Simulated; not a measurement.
## Point defect Si on the O site (Si_O) in alpha quartz

Method: PBE, PAW (plane waves to 420 eV). The supercell holds 72 host sites (2×2×2 repeats of a cell of 9 atoms), with a 2×2×2 Γ-centred k-point sampling for the final energies. Site at the start: the O site. Finite-size correction: monopole term and site-potential alignment. Dielectric constants: PBE linear response of the host. Host gap at this level: 5.68 eV. Finite-size and sampling errors can reach tenths of an eV here. Levels are measured in PBE's own, too narrow, gap. Spin–orbit coupling is left out. Each state is the lowest found from its start.

Formation energies E_f are given with the Fermi level at the valence-band maximum. Chemical conditions: O-rich (Δμ(O) = 0.00 eV, Δμ(Si) = -8.33 eV; only phases computed here count, gases as isolated molecules at 0 K); Si-rich (Δμ(O) = -4.16 eV, Δμ(Si) = 0.00 eV; only phases computed here count, gases as isolated molecules at 0 K). Reference phases: O: O2 molecule in a box, Si: silicon.

In at least one state atoms left their starting sites on relaxation (a large move, or an atom on the emptied site), so the name describes the start.

Charges with a result: +4, +3, +2, +1, 0. Others weren't obtained, and one of them could lie lower, also by skipping a charge.

| charge | moment (μB) | point group | largest move off a lattice site (Å) | image correction with alignment (eV) | E_f, O-rich (eV) | E_f, Si-rich (eV) | above the lowest spin state (eV) |
|---|---|---|---|---|---|---|---|
| +4† | not spin-polarised | – | 1.95 | 5.48 | – | – | 0.00 |
| +3† | 1.0 | – | 1.55 | 3.09 | – | – | 0.00 |
| +2† | not spin-polarised | – | 1.59 | 1.35 | – | – | 0.00 |
| +1† | 1.0 | – | 1.52 | 0.34 | – | – | 0.00 |
| 0 | not spin-polarised | C1 | 0.96 | 0.00 | 16.65 | 4.16 | 0.00 |
| 0 | 2.0 | C1 | 0.78 | 0.00 | 17.00 | 4.50 | 0.34 |

† Not settled in this cell, so no level is given: charge +4: a large or scattered potential alignment, level within 0.1 eV of a band edge or past it, an image correction of 5.5 eV; charge +3: a large or scattered potential alignment, an image correction of 3.1 eV; charge +2: a large or scattered potential alignment; charge +1: a large or scattered potential alignment.

Point groups are those of the whole cell at tolerances of 0.03 and 0.1 Å ("near" where only the looser one holds); none is given for unsettled states.

Flagged in the runs: a doubtful potential alignment, a host whose relaxation on this sampling wasn't shown to rest, a strain field that reaches the edge of the cell.

All states together cost roughly 7 core-hours.
